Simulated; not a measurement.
## One-dimensional Sr body, 2 atoms a period

Level of theory: PBE (plane waves to 420 eV, PAW). Mesh 1×1×50. No spin polarisation. Isolated but for its images some 11 Å away. A hypothetical model. Only distortions within the start's symmetry and period were free. Pairing along the axis, which can open a gap, is among the distortions not tried. On relaxing, bonds broke or formed, and the cell below is the relaxed one. Buckling under compression is shut out by symmetry and the short period.

| Item | Result |
|---|---|
| period along the axis (2 atoms) | 4.333 Å |
| PBE gap | 0.09 eV, indirect, from k = 0.385 × 2π/c to Γ |
| axial stiffness dF/dε | 7.6 nN |

```
CELL_PARAMETERS angstrom
     14.00000     0.00000     0.00000
      0.00000    11.00000     0.00000
      0.00000     0.00000     4.33273
ATOMIC_POSITIONS crystal
  Sr 0.37304 0.50000 0.00000
  Sr 0.62696 0.50000 0.50000
```
